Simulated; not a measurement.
## A computed series for BeSe: pressure series

Take BeSe in the zinc blende structure (space group F-43m, No. 216; a = 5.129 Å) as the base.

Cell and atoms are relaxed at each pressure.

Levels (PAW): PBEsol (420 eV, no spin-orbit coupling); r2SCAN (500 eV, no spin-orbit coupling); HSE06 (420 eV, no SOC).

| pressure (GPa) | band gap, PBEsol (eV) | band gap, r2SCAN (eV) | band gap, HSE06 (eV) |
|---|---|---|---|
| -2 | 2.52 | 3.14 | 3.50 |
| -1 | 2.49 | 3.11 | 3.47 |
| 0 | 2.47 | 3.08 | 3.45 |
| 0.7 | 2.45 | 3.06 | 3.43 |
| 1.5 | 2.43 | 3.04 | 3.40 |
| 3 | 2.39 | 3.00 | 3.36 |
| 5 | 2.34 | 2.95 | 3.31 |
| 7.5 | ? | ? | ? |
| 10 | 2.22 | 2.84 | 3.18 |

Task: Fit E_g = E₀ + αP + βP² to the rows shown and predict the withheld row.

Result: Least squares on the printed values gives 

- PBEsol: E₀ = 2.47 eV, α = -25.8 meV/GPa, β = 0.11 meV/GPa² (largest residual 0.00 eV); this predicts 2.28 eV, and the run gives 2.28 eV, in agreement
- r2SCAN: E₀ = 3.08 eV, α = -28.4 meV/GPa, β = 0.43 meV/GPa² (largest residual 0.00 eV); this predicts 2.89 eV, and the run gives 2.89 eV, in agreement
- HSE06: E₀ = 3.44 eV, α = -27.8 meV/GPa, β = 0.13 meV/GPa² (largest residual 0.01 eV); this predicts 3.24 eV, and the run gives 3.25 eV, in agreement.

Single points use the geometry relaxed with PBEsol. The hybrid gap comes from the SCF mesh plus the semilocal run's edge points and a few special points and is an upper bound. Load acts through the strain it causes; cell and atoms are relaxed under it. Stability against distortions was not tested. Competing high-pressure phases were not computed.
